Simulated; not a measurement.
For CsCl-type LiCl (model structure), rVV10 (PAW) gives:

| Property | Value |
|---|---|
| lattice parameter a | 3.267 Å |
| enthalpy of formation | -1.754 eV/atom |

Task: What does r²SCAN (plane waves, PAW) give for the same quantities?

Result: 
- lattice constant a: 3.271 Å (rises by 0.1 %)
- formation enthalpy: -1.766 eV/atom (moves by -0.012 eV/atom)

Changes are worked out from the printed values.

Unless a cell is named, each level is at its own relaxed cell (rVV10 17.43, r²SCAN 17.49 Å³/atom).

The program's density-functional and Hartree–Fock values are scalar-relativistic unless marked +SOC, with PAW data made under PBE.

A model structure was made by putting elements into a prototype or built by hand; it is no filed structure, need not be a known phase, and can be a saddle point held by its symmetry.
